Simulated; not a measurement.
## Response to strain and stress in TiO2

Base system: TiO₂ in the rutile structure (space group P4_2/mnm, No. 136; a = 4.643 Å, c = 2.964 Å). Axes: x, y, z lie along a, b, c of the conventional cell.

Atoms relax in every strained cell; under biaxial strain the out-of-plane vector relaxes, under stress the whole cell.

The values are results of Kohn–Sham DFT with the PBE functional, run with PAW and 420 eV plane waves, spin-orbit coupling left out, not measurements.

### Question
Only one of these changes the space group of the base. Which?
A. strain tensor (xx, yy, zz, yz, xz, xy) = (−0.50, +0.12, −0.77, +0.07, +1.35, +0.62) %
B. isotropic strain +5.44 %
C. isotropic strain −1.57 %
D. biaxial strain −0.95 %, plane normal [001]
E. 5 GPa uniaxial compression along z

### Answer
A, strain tensor (xx, yy, zz, yz, xz, xy) = (−0.50, +0.12, −0.77, +0.07, +1.35, +0.62) %. Computed: biaxial strain −0.95 %, plane normal [001]: P4_2/mnm (No. 136); isotropic strain −1.57 %: P4_2/mnm (No. 136); 5 GPa uniaxial compression along z: P4_2/mnm (No. 136); strain tensor (xx, yy, zz, yz, xz, xy) = (−0.50, +0.12, −0.77, +0.07, +1.35, +0.62) %: P-1 (No. 2); isotropic strain +5.44 %: P4_2/mnm (No. 136)

Only the symmetry that the load breaks is released, and stability is untested. The cell may lie outside the range where this phase exists. No spin polarisation for TiO2.
